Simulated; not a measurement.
Here is the system:

```yaml
crystal:
  lattice:
    - [0.05617, 3.28473, 3.28473]
    - [3.28473, 0.05617, 3.28473]
    - [3.34090, 3.34090, 0.00000]
  atoms:
    - { symbol: Te, position: [0.50000, 0.50000, 0.50000] }
    - { symbol: Pb, position: [0.00000, 0.00000, 0.00000] }
```

No spin polarisation.

Method: plane-wave PAW DFT at the PBE level (unnamed code 420 eV), spin-orbit coupling left out. Settings: 9×9×9 k-points, 0.05 eV Fermi–Dirac smearing.

Q: What is the computed band gap?

A: 0.67 eV.

Q: Estimate the stress (xx, yy, zz, yz, xz, xy; compression positive).

A: (0.01, 0.01, -0.02, 0.00, 0.00, -0.49) GPa.

Q: Predict the gap character.

A: Indirect, S → R.

Spin-orbit coupling, missing from the scalar runs, can matter with Pb and Te. The cells carry an imposed strain or load. No phonon test of stability was made. The cell was made from PbTe in the rock salt structure (space group Fm-3m, No. 225) by this change: tensor shear ε_xy = +1.71 %.
